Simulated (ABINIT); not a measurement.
## ABINIT run on BaSr₃ (Fm-3m, 4 atoms in the cell): self-consistent single point

Level of theory: PBEsol, norm-conserving pseudopotentials (PseudoDojo nc-sr-04 PBEsol standard) (plane waves; ABINIT).

The input file:

```
# BaSr3, PseudoDojo nc-sr-04 PBEsol standard
pp_dirpath "./"
pseudos "Ba.upf, Sr.upf"
acell 3*1.0
rprim
        -0.0000000000    9.1341650782    9.1341650782
         9.1341650782   -0.0000000000    9.1341650782
         9.1341650782    9.1341650782    0.0000000000
natom 4
ntypat 2
znucl 56 38
typat 1 2 2 2
xred
         0.0000000000    0.0000000000    0.0000000000
         0.2500000000    0.2500000000    0.2500000000
         0.7500000000    0.7500000000    0.7500000000
         0.5000000000    0.5000000000    0.5000000000
ecut 34
occopt 3
tsmear 0.1 eV
nband 27
kptopt 1
ngkpt 8 8 8
nshiftk 1
shiftk 0 0 0
nstep 100
toldfe 1.0e-09
prtwf 0
prtden 0
```

Output (repeated stretches shortened):

```
 Symmetries : space group Fm -3 m (#225); Bravais cF (face-center cubic)

 -outvars: echo values of preprocessed input variables --------
            acell      1.0000000000E+00  1.0000000000E+00  1.0000000000E+00 Bohr
             ecut      3.40000000E+01 Hartree
              ixc     -116133
         kptrlatt        8    0    0      0    8    0      0    0    8
          kptrlen      1.03341281E+02
            natom           4
            nband          27
            ngfft          72      72      72
             nkpt          29
            nstep         100
             nsym          48
           ntypat           2
           occopt           3
            rprim     -0.0000000000E+00  9.1341650782E+00  9.1341650782E+00
                       9.1341650782E+00 -0.0000000000E+00  9.1341650782E+00
                       9.1341650782E+00  9.1341650782E+00  0.0000000000E+00
          spgroup         225
           toldfe      1.00000000E-09 Hartree
           tsmear      3.67493254E-03 Hartree
            typat      1  2  2  2
             xred      0.0000000000E+00  0.0000000000E+00  0.0000000000E+00
                       2.5000000000E-01  2.5000000000E-01  2.5000000000E-01
                       7.5000000000E-01  7.5000000000E-01  7.5000000000E-01
                       5.0000000000E-01  5.0000000000E-01  5.0000000000E-01
            znucl       56.00000   38.00000

== DATASET  1 ==================================================================

 Real(R)+Recip(G) space primitive vectors, cartesian coordinates (Bohr,Bohr^-1):
 R(1)=  0.0000000  9.1341651  9.1341651  G(1)= -0.0547395  0.0547395  0.0547395
 R(2)=  9.1341651  0.0000000  9.1341651  G(2)=  0.0547395 -0.0547395  0.0547395
 R(3)=  9.1341651  9.1341651  0.0000000  G(3)=  0.0547395  0.0547395 -0.0547395
 Unit cell volume ucvol=  1.5241811E+03 bohr^3
 Angles (23,13,12)=  6.00000000E+01  6.00000000E+01  6.00000000E+01 degrees

 getcut: wavevector=  0.0000  0.0000  0.0000  ngfft=  72  72  72
         ecut(hartree)=     34.000   => boxcut(ratio)=   2.12346

12 -116133 3 -1 1938                          pspcod,pspxc,lmax,lloc,mmax
     nproj     2     2     2     2

12 -116133 2 -1 1834                          pspcod,pspxc,lmax,lloc,mmax
     nproj     2     2     2     0

   2.39823317E+03                                ecore*ucvol(ha*bohr**3)

_setup2: Arith. and geom. avg. npw (full set) are   14432.717   14432.705

--- !BeginCycle
solver: {iscf: 7, nstep: 100, nline: 4, wfoptalg: 0, }
tolerances: {toldfe: 1.00E-09, }
...

     iter   Etot(hartree)      deltaE(h)  residm     vres2
 ETOT  1  -130.55961868974    -1.306E+02 3.935E-02 5.899E+01
 ETOT  2  -130.60344831117    -4.383E-02 3.308E-03 1.860E+00
 ETOT  3  -130.60356108197    -1.128E-04 2.231E-03 7.647E-02
 ETOT  4  -130.60356968379    -8.602E-06 7.177E-04 1.225E-02
 ETOT  5  -130.60357116496    -1.481E-06 5.303E-04 1.091E-03
 ETOT  6  -130.60357137552    -2.106E-07 1.592E-04 1.582E-05
 ETOT  7  -130.60357139999    -2.447E-08 1.032E-04 8.346E-05
 ETOT  8  -130.60357140911    -9.123E-09 1.201E-04 5.363E-06
 ETOT  9  -130.60357141007    -9.519E-10 9.637E-05 3.399E-06
 ETOT 10  -130.60357141045    -3.822E-10 1.004E-04 6.467E-07

 At SCF step   10, etot is converged :
  for the second time, diff in etot=  3.822E-10 < toldfe=  1.000E-09

 Cartesian components of stress tensor (hartree/bohr^3)
  sigma(1 1)=  2.16375636E-05  sigma(3 2)=  0.00000000E+00
  sigma(2 2)=  2.16375636E-05  sigma(3 1)=  0.00000000E+00
  sigma(3 3)=  2.16375636E-05  sigma(2 1)=  0.00000000E+00

 ----iterations are completed or convergence reached----

 reduced coordinates (array xred) for    4 atoms
       0.000000000000      0.000000000000      0.000000000000
       0.250000000000      0.250000000000      0.250000000000
       0.750000000000      0.750000000000      0.750000000000
       0.500000000000      0.500000000000      0.500000000000
 cartesian forces (eV/Angstrom) at end:
    1     -0.00000000000000    -0.00000000000000    -0.00000000000000
    2     -0.00000000000000    -0.00000000000000    -0.00000000000000
    3     -0.00000000000000    -0.00000000000000    -0.00000000000000
    4     -0.00000000000000    -0.00000000000000    -0.00000000000000
 frms,max,avg= 0.0000000E+00 0.0000000E+00   0.000E+00  0.000E+00  0.000E+00 e/A
 length scales=  1.000000000000  1.000000000000  1.000000000000 bohr
              =  0.529177208590  0.529177208590  0.529177208590 angstroms
 Fermi (or HOMO) energy (hartree) =   0.15507   Average Vxc (hartree)=  -0.28027
 Eigenvalues (hartree) for nkpt=  29  k points:
 kpt#   1, nband= 27, wtk=  0.00195, kpt=  0.0000  0.0000  0.0000 (reduced coord)
  -1.18643   -1.18624   -1.18529   -0.90247   -0.52565   -0.52565   -0.52565   -0.52507
  -0.52507   -0.52507   -0.52219   -0.52219   -0.52219   -0.35735   -0.35735   -0.35735
   0.02931    0.14634    0.14634    0.16113    0.16113    0.16113    0.17857    0.17857
   0.17857    0.23860    0.23860
      occupation numbers for kpt#   1
   2.00000    2.00000    2.00000    2.00000    2.00000    2.00000    2.00000    2.00000
   2.00000    2.00000    2.00000    2.00000    2.00000    2.00000    2.00000    2.00000
   2.00000    1.82976    1.82976    0.32253    0.32253    0.32253    0.00334    0.00334
   0.00334    0.00000    0.00000
 prteigrs : prtvol=0 or 1, do not print more k-points.

--- !EnergyTerms
comment             : Components of total free energy in Hartree
kinetic             :  3.37037889257618E+01
hartree             :  2.50261172262622E+01
xc                  : -3.12232163846012E+01
Ewald energy        : -7.96839868417574E+01
psp_core            :  1.57345686388989E+00
local_psp           : -9.93016756221108E+01
non_local_psp       :  1.93088544190944E+01
internal            : -1.30596661413461E+02
'-kT*entropy'       : -6.90999698726002E-03
total_energy        : -1.30603571410448E+02
total_energy_eV     : -3.55390391513663E+03
band_energy         : -1.95824754392523E+01
...

-Cartesian components of stress tensor (GPa)         [Pressure= -6.3660E-01 GPa]
- sigma(1 1)=  6.36598992E-01  sigma(3 2)=  0.00000000E+00
- sigma(2 2)=  6.36598992E-01  sigma(3 1)=  0.00000000E+00
- sigma(3 3)=  6.36598992E-01  sigma(2 1)=  0.00000000E+00

 Calculation completed.
```

The run converged in 10 iterations.

The starting cell comes from a database of computed structures (which also holds hypothetical and non-ambient phases and stackings), without a prior relaxation at this level. Its lattice was rescaled by a random factor within 2.5 % of one.

Cost on one core of a shared machine: roughly 9 min.
